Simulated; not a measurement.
For MgSe (P6₃mc, No. 186, 4 atoms in the cell; start mp-1018040; another space group than a measured phase of this formula), PBE-D3(BJ) (plane waves, PAW) gives:

- lattice parameter a = 4.200 Å
- lattice parameter c = 6.770 Å
- cohesive energy = 3.60 eV/atom

**Question.** What does r²SCAN+rVV10 (plane waves, PAW) give for the same quantities?

**Answer.** 
- lattice constant a: 4.209 Å (increases by 0.2 %)
- lattice parameter c: 6.791 Å (increases by 0.3 %)
- cohesive energy: 3.71 eV/atom (rises by 0.11 eV/atom)

Changes are worked out from the printed values.

Unless a cell is named, each level is at its own relaxed cell (PBE-D3(BJ) 25.85, r²SCAN+rVV10 26.04 Å³/atom).

Caveats: the relaxation could not lower the start's symmetry, so the cell can be a saddle point above a distorted one (PBE-D3(BJ), r²SCAN+rVV10). The program's density-functional and Hartree–Fock values are scalar-relativistic unless marked +SOC, with PAW data made under PBE.

A start named mp-… is a Materials Project structure, which need not be a measured phase.

The program is a code for electronic structure.
